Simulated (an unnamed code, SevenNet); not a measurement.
**How the lattice constant a of cubic perovskite CsSnI3 (cubic high-temperature phase) moves with the method**

No measured value is used here.

```csv
level (code),value (Å)
SevenNet-l3i5 (SevenNet),6.289
LDA (unnamed code),(withheld)
PBE (unnamed code),6.286
PBE-D3(BJ) (unnamed code),6.182
rVV10 (unnamed code),6.225
r²SCAN+SOC (unnamed code),6.226
PBE0 (unnamed code),(withheld)
Hartree–Fock (unnamed code),6.565
```

Problem. What belongs in the gaps?

Solution. 
- LDA (unnamed code), value (Å): 6.034
- PBE0 (unnamed code), value (Å): 6.261

SevenNet-l3i5, LDA, PBE, PBE-D3(BJ), rVV10, r²SCAN+SOC, PBE0, Hartree–Fock: the relaxation could not lower the start's symmetry, so the cell can be a saddle point above a distorted one. Hartree–Fock gives the largest cell of these levels, in the same cubic phase: it leaves out electron correlation, and with it the dispersion attraction. Cutoffs and k meshes differ between the levels. The unnamed code's density-functional and Hartree–Fock values are scalar-relativistic unless marked +SOC, with PAW data made under PBE.

Machine-learned potentials (SevenNet-l3i5) are trained on DFT data, which may include these solids.
